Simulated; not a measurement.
The parent structure is GeS in the GeS type structure (space group Pnma, No. 62; a = 10.661 Å, b = 3.681 Å, c = 4.356 Å; layered, stacked along the Cartesian x axis).

Computed with PBE-D3(BJ) (PAW, no spin-orbit coupling).

Before the change:

| Property | Result |
|---|---|
| Band gap | 1.24 eV |
| Volume per atom | 21.37 Å³ |

Perturbation: the layers are restacked (one layer a cell, next layer shifted by [1/2, 0], start Cmc2_1; a/√3 is a third of the long diagonal of a hexagonal layer's cell, and shifts in brackets are in units of the in-plane vectors) and relaxed.

Starting cell:

```
CELL_PARAMETERS angstrom
     -3.68123     0.00000     0.00000
      0.00000    -4.35573     0.00000
      1.84061     0.00000     5.33046
ATOMIC_POSITIONS crystal
  Ge 0.25000 0.13494 0.00000
  S  0.77612 0.50498 0.05224
  S  0.47477 0.00498 0.44953
  Ge 0.00089 0.63494 0.50178
```

### Question
Estimate the effect on the energy relative to the base.

### Answer
The energy increases by 9 meV/atom.

### Question
What does the calculation give for the band gap after the change?

### Answer
The band gap falls by 0.225 eV to 1.01 eV.

### Question
What happens to the volume per atom?

### Answer
The volume per atom grows by 0.05 Å³, from 21.37 Å³ to 21.42 Å³.

Stability against distortions was not tested. The D3 term's C6 switches between coordination references near this geometry, which can add small steps to energies.
